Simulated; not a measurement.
Defect migration in ZnAu (Pm-3m): Zn vacancy, neutral cell. Level of theory: PBE, PAW (plane waves to 420 eV).

36-site cell at the relaxed PBE lattice, a 2×2×3 k-point mesh shifted by half a step, smearing 0.10 eV, spin-restricted, no finite-size correction. No zero-point or tunnelling terms. Spin-orbit coupling is left out. Forms of the defect that were not tried may lie lower.

Barriers: single points on a 3×3×5 k-point mesh shifted by half a step at the bands' geometries (they differ from the bands' own by up to 0.07 eV, and are uncertain by about as much).

The step: one Zn atom jumps into the vacancy from a nearby Zn site. Atoms about the jump, Cartesian Å from the middle of the jump, before and after:

```json
[
 {"atom": "Zn1", "x0": "0.00", "y0": "1.57", "z0": "0.00", "x1": "0.00", "y1": "-1.57", "z1": "0.00"},
 {"atom": "Au2", "x0": "-1.55", "y0": "-0.05", "z0": "-1.55", "x1": "-1.56", "y1": "0.04", "z1": "-1.55"},
 {"atom": "Au3", "x0": "1.54", "y0": "-0.05", "z0": "-1.54", "x1": "1.55", "y1": "0.05", "z1": "-1.54"},
 {"atom": "Au4", "x0": "-1.55", "y0": "-0.05", "z0": "1.55", "x1": "-1.56", "y1": "0.03", "z1": "1.55"},
 {"atom": "Au5", "x0": "1.56", "y0": "-0.04", "z0": "1.55", "x1": "1.56", "y1": "0.04", "z1": "1.55"},
 {"atom": "Zn6", "x0": "0.00", "y0": "-1.60", "z0": "-3.19", "x1": "0.00", "y1": "-1.55", "z1": "-3.18"},
 {"atom": "Zn7", "x0": "0.00", "y0": "1.55", "z0": "-3.19", "x1": "0.00", "y1": "1.59", "z1": "-3.19"},
 {"atom": "Zn8", "x0": "-3.18", "y0": "1.59", "z0": "0.00", "x1": "-3.16", "y1": "1.60", "z1": "0.00"},
 {"atom": "Zn9", "x0": "3.16", "y0": "-1.59", "z0": "0.00", "x1": "3.19", "y1": "-1.59", "z1": "-0.01"},
 {"atom": "Zn10", "x0": "3.18", "y0": "1.59", "z0": "-0.01", "x1": "3.16", "y1": "1.60", "z1": "0.00"},
 {"atom": "Zn11", "x0": "-3.16", "y0": "-1.59", "z0": "0.01", "x1": "-3.19", "y1": "-1.60", "z1": "-0.01"}
]
```

### Question
Give the saddle-point geometry and the barrier.

### Answer

```csv
atom,x,y,z
Zn1,0.00,0.00,0.00
Au2,-1.86,-0.01,-1.72
Au3,1.87,0.00,-1.72
Au4,-1.86,-0.02,1.72
Au5,1.86,0.00,1.72
Zn6,0.01,-1.45,-3.19
Zn7,-0.01,1.44,-3.19
Zn8,-3.17,1.64,0.00
Zn9,3.17,-1.65,-0.01
Zn10,3.18,1.65,0.00
Zn11,-3.19,-1.66,0.00
```
It lies 0.43 eV above the start and 0.43 eV above the end. The saddle point's order was not checked, and it lies on a symmetry element of the cell, where a band can be held.
